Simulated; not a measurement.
Consider Ge in the diamond structure (space group Fd-3m, No. 227; a = 5.761 Å). Axes: x, y, z lie along the cube axes.

Computed with plane-wave PAW DFT at the PBE level (unnamed code 420 eV), scalar-relativistic without spin-orbit coupling.

Base values:

* **Pressure**: 0.0 GPa
* **Band gap**: zero

Now apply this change: compressive biaxial strain of 2.41 % in the plane normal to [001], as in epitaxy on a mismatched substrate; the out-of-plane cell vector and the atoms relax.

**Question.** Predict the new pressure and band gap.

**Answer.** The pressure (mean of the normal stresses, compression positive) goes from zero to 2.0 GPa; the band gap remains zero.

The mesh was chosen for an insulator and is coarse for the gapless case. Whether these cells are dynamically stable was not tested. The zero or small gap of Ge can change with the level of theory.
